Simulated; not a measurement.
Consider this model of liquid or glassy (it is in mid-quench) silicon carbide (Si₂₄C₄₀). The frame is taken from the quench, at a set temperature of 2537 K (mean kinetic temperature of the ramp that ends there 2922 K), run with the CHGNet potential and a short-range wall. The volume is set by the preparation, not predicted. It is a model cell: composition and starting density were chosen by hand, and all elements were melted together. Levels lie close to the Fermi energy in this frame, and no moments were tried. The stretch lasted under a few ps.

```yaml
crystal:
  lattice:
    - [8.60856, 0.00000, 0.00000]
    - [0.00000, 8.60856, 0.00000]
    - [0.00000, 0.00000, 8.60856]
  atoms:
    - { symbol: Si, position: [0.93604, 0.70237, 0.12750] }
    - { symbol: Si, position: [0.46000, 0.27360, 0.63116] }
    - { symbol: Si, position: [0.01360, 0.15368, 0.12381] }
    - { symbol: Si, position: [0.76291, 0.09844, 0.26230] }
    - { symbol: Si, position: [0.49169, 0.14929, 0.03999] }
    - { symbol: Si, position: [0.07086, 0.60134, 0.41284] }
    - { symbol: Si, position: [0.53668, 0.59433, 0.69356] }
    - { symbol: Si, position: [0.52386, 0.72480, 0.16609] }
    - { symbol: Si, position: [0.19908, 0.19109, 0.76280] }
    - { symbol: Si, position: [0.32169, 0.10178, 0.33013] }
    - { symbol: Si, position: [0.86162, 0.38727, 0.28347] }
    - { symbol: Si, position: [0.53077, 0.53271, 0.39488] }
    - { symbol: Si, position: [0.66351, 0.89644, 0.63233] }
    - { symbol: Si, position: [0.91666, 0.71581, 0.75945] }
    - { symbol: Si, position: [0.91689, 0.99697, 0.51235] }
    - { symbol: Si, position: [0.18197, 0.47534, 0.68915] }
    - { symbol: Si, position: [0.23905, 0.68153, 0.94851] }
    - { symbol: Si, position: [0.15209, 0.41306, 0.11562] }
    - { symbol: Si, position: [0.94749, 0.42321, 0.84372] }
    - { symbol: Si, position: [0.11653, 0.22534, 0.44620] }
    - { symbol: Si, position: [0.77891, 0.11305, 0.79048] }
    - { symbol: Si, position: [0.83143, 0.39549, 0.61215] }
    - { symbol: Si, position: [0.39252, 0.93728, 0.54626] }
    - { symbol: Si, position: [0.18048, 0.93791, 0.13395] }
    - { symbol: C, position: [0.39146, 0.25101, 0.20100] }
    - { symbol: C, position: [0.09122, 0.87254, 0.53566] }
    - { symbol: C, position: [0.82791, 0.22832, 0.12080] }
    - { symbol: C, position: [0.36272, 0.90287, 0.82121] }
    - { symbol: C, position: [0.78417, 0.51314, 0.92513] }
    - { symbol: C, position: [0.31089, 0.65111, 0.62226] }
    - { symbol: C, position: [0.74650, 0.68103, 0.62484] }
    - { symbol: C, position: [0.79801, 0.60329, 0.28278] }
    - { symbol: C, position: [0.24910, 0.32246, 0.61414] }
    - { symbol: C, position: [0.18813, 0.73371, 0.36425] }
    - { symbol: C, position: [0.50779, 0.12213, 0.46909] }
    - { symbol: C, position: [0.46750, 0.81989, 0.91828] }
    - { symbol: C, position: [0.61198, 0.42874, 0.56672] }
    - { symbol: C, position: [0.51822, 0.34064, 0.27726] }
    - { symbol: C, position: [0.06402, 0.90855, 0.83929] }
    - { symbol: C, position: [0.10068, 0.26020, 0.93917] }
    - { symbol: C, position: [0.37340, 0.40352, 0.13097] }
    - { symbol: C, position: [0.65037, 0.42190, 0.95934] }
    - { symbol: C, position: [0.70463, 0.25700, 0.99433] }
    - { symbol: C, position: [0.11843, 0.75663, 0.24139] }
    - { symbol: C, position: [0.51181, 0.51324, 0.91306] }
    - { symbol: C, position: [0.51138, 0.92446, 0.05623] }
    - { symbol: C, position: [0.38356, 0.92510, 0.18569] }
    - { symbol: C, position: [0.07411, 0.57703, 0.00564] }
    - { symbol: C, position: [0.67381, 0.93308, 0.10914] }
    - { symbol: C, position: [0.75011, 0.70130, 0.92320] }
    - { symbol: C, position: [0.91461, 0.20211, 0.60868] }
    - { symbol: C, position: [0.60289, 0.74193, 0.86135] }
    - { symbol: C, position: [0.35840, 0.49312, 0.95610] }
    - { symbol: C, position: [0.42882, 0.07308, 0.76079] }
    - { symbol: C, position: [0.58286, 0.17077, 0.34153] }
    - { symbol: C, position: [0.04554, 0.42004, 0.31971] }
    - { symbol: C, position: [0.25537, 0.76411, 0.74251] }
    - { symbol: C, position: [0.96824, 0.54847, 0.63880] }
    - { symbol: C, position: [0.92440, 0.95269, 0.90982] }
    - { symbol: C, position: [0.82510, 0.85931, 0.02834] }
    - { symbol: C, position: [0.33699, 0.67610, 0.45343] }
    - { symbol: C, position: [0.18536, 0.96268, 0.91068] }
    - { symbol: C, position: [0.09312, 0.81712, 0.71480] }
    - { symbol: C, position: [0.71513, 0.61123, 0.44108] }
```

Level of theory: PBE, scalar-relativistic without spin-orbit coupling (plane waves to 420 eV, PAW). Sampling: one k-point at (1/4, 1/4, 1/4); Fermi-Dirac width 0.1 eV; no spin polarisation. One k-point is coarse where levels lie close to the Fermi energy, as here: forces can move by some tenths of an eV/Å on a denser mesh.

Problem. What static pressure (without the ions' kinetic part) does the frame have on this sampling and cutoff?

Solution. 11.22 GPa

Problem. What forces act on the atoms?

Solution. 
```csv
atom,Fx,Fy,Fz
Si1,-0.04,-1.33,2.27
Si2,1.04,-2.49,-1.34
Si3,3.02,-1.48,-3.20
Si4,-1.85,-4.16,1.33
Si5,1.94,-0.69,-2.70
Si6,-8.22,-4.92,4.27
Si7,1.08,0.56,1.60
Si8,-0.51,0.76,0.99
Si9,0.36,-3.10,2.83
Si10,0.93,-1.84,0.54
Si11,-6.49,-0.33,-1.10
Si12,-3.60,-1.13,-1.73
Si13,0.42,0.19,-0.35
Si14,-3.35,-1.53,-1.15
Si15,-1.75,1.00,-1.36
Si16,-1.57,7.86,2.67
Si17,2.72,-0.84,0.14
Si18,0.48,0.08,-0.19
Si19,4.10,-0.73,3.12
Si20,-0.99,1.43,0.86
Si21,1.15,-0.80,0.43
Si22,-3.38,-1.63,-2.77
Si23,1.47,0.11,0.15
Si24,0.29,-0.53,-1.69
C25,0.22,1.93,-2.13
C26,-0.35,-0.01,1.75
C27,-2.66,3.67,-0.93
C28,-3.90,2.18,-0.45
C29,-3.44,2.51,2.21
C30,2.30,-1.35,1.45
C31,-2.42,0.89,-4.97
C32,0.88,0.06,1.86
C33,2.95,-5.99,-4.84
C34,10.83,2.86,7.25
C35,-1.84,0.69,0.51
C36,2.37,1.30,3.31
C37,-1.04,-1.75,3.42
C38,0.41,0.52,1.12
C39,-2.70,2.70,1.12
C40,-1.42,1.30,1.31
C41,-3.36,2.44,-2.02
C42,1.66,1.48,-1.25
C43,-2.05,-0.81,-0.47
C44,-4.04,2.80,-8.81
C45,0.95,-3.51,-0.88
C46,-0.57,1.80,-0.74
C47,1.49,-0.32,0.78
C48,-4.06,1.20,-0.15
C49,3.35,-1.01,1.57
C50,2.25,-1.50,-0.28
C51,1.26,-1.75,0.40
C52,-2.20,-0.80,-1.10
C53,2.39,-0.85,2.05
C54,-3.35,0.53,0.44
C55,2.14,1.94,-0.31
C56,6.96,-2.43,0.18
C57,0.27,-0.60,-0.71
C58,2.92,-1.24,-0.89
C59,-4.83,1.83,0.81
C60,-1.42,-0.40,-1.23
C61,-0.06,1.35,-0.48
C62,7.33,-0.13,3.65
C63,2.02,0.16,-5.42
C64,3.51,3.86,-0.74
```
(forces in eV/Å)
